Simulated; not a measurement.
**A computed series for Ga2O3: response to strain**

The reference is Ga2O3 (space group C2/m, No. 12).

```
CELL_PARAMETERS angstrom
      6.22799    -1.54164     0.00000
      6.22799     1.54164     0.00000
     -1.39171     0.00000     5.71014
ATOMIC_POSITIONS crystal
  Ga 0.08990 0.08990 0.79472
  Ga 0.91010 0.91010 0.20528
  Ga 0.65849 0.65849 0.31418
  Ga 0.34151 0.34151 0.68582
  O  0.16348 0.16348 0.10915
  O  0.83652 0.83652 0.89085
  O  0.17370 0.17370 0.56434
  O  0.82630 0.82630 0.43566
  O  0.49601 0.49601 0.25670
  O  0.50399 0.50399 0.74330
```

Cartesian axes are those of the cell as printed.

Strains are applied to the cell and any free atomic positions relax.

Level of theory: PBE (PAW, no SOC), earlier PAW set.

```json
[
 {"variant": "base", "smallest direct gap": "2.04 eV", "largest internal atomic displacement": "–", "band gap": "2.01 eV"},
 {"variant": "isotropic strain +4.69 %", "smallest direct gap": "–", "largest internal atomic displacement": "0.161 Å", "band gap": "1.03 eV"},
 {"variant": "uniaxial strain ε_xx = +1.29 %", "smallest direct gap": "1.93 eV", "largest internal atomic displacement": "0.021 Å", "band gap": "1.92 eV"},
 {"variant": "tensor shear ε_yz = +0.80 %", "smallest direct gap": "2.04 eV", "largest internal atomic displacement": "–", "band gap": "2.01 eV"},
 {"variant": "tensor shear ε_xy = −0.99 %", "smallest direct gap": "2.03 eV", "largest internal atomic displacement": "0.016 Å", "band gap": "2.01 eV"},
 {"variant": "tensor shear ε_xy = −0.87 %", "smallest direct gap": "2.03 eV", "largest internal atomic displacement": "0.014 Å", "band gap": "2.01 eV"}
]
```

Whether these cells are dynamically stable was not tested.
